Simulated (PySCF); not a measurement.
PySCF 2.14.0, BP86/def2-svp, df: B(H)2(Me)(PH3) (BC.P), 11 atoms. The geometry is a generated start, not checked to be a minimum at this level.

```yaml
task: energy
method: bp86
basis: def2-svp
two_electron_scheme: density fitting
mol.max_memory: 3000 MB
mf.max_cycle: 100
mf.init_guess: minao (default)
mf.DIIS: CDIIS (default)
mf.diis_space: 8 (default)
mf.conv_tol: 1e-09 (default)
mf.grids.level: 3 (default)
basis_functions: 86
grid_points: 125808
```

```xyz
11

B      0.4802     0.4633     0.5434
H      0.4948     0.2009     1.7101
H      1.4898     0.9902     0.1787
C     -0.8873     1.1855     0.0287
H     -1.0027     2.1587     0.5021
H     -1.7839     0.6106     0.2697
H     -0.8959     1.3583    -1.0488
P      0.5219    -1.2706    -0.3129
H      0.5736    -1.3733    -1.6948
H     -0.5306    -2.1553    -0.1367
H      1.5401    -2.1683    -0.0397
```

One run each on 2 threads, 1 BLAS thread. Values of level_shift (Hartree) tried: 0 (default), 0.1, 0.3, 1.

Predict the course of the Fock builds along this series.

Fewest Fock builds, within one of each other: 0 (default) with 12, 0.1 with 12. The count rises to 38 at 1. All converge to one solution.

```tsv
level_shift (Hartree)	Fock builds	end
0 (default)	12	same solution
0.1	12	same solution
0.3	14	same solution
1	38	same solution
```
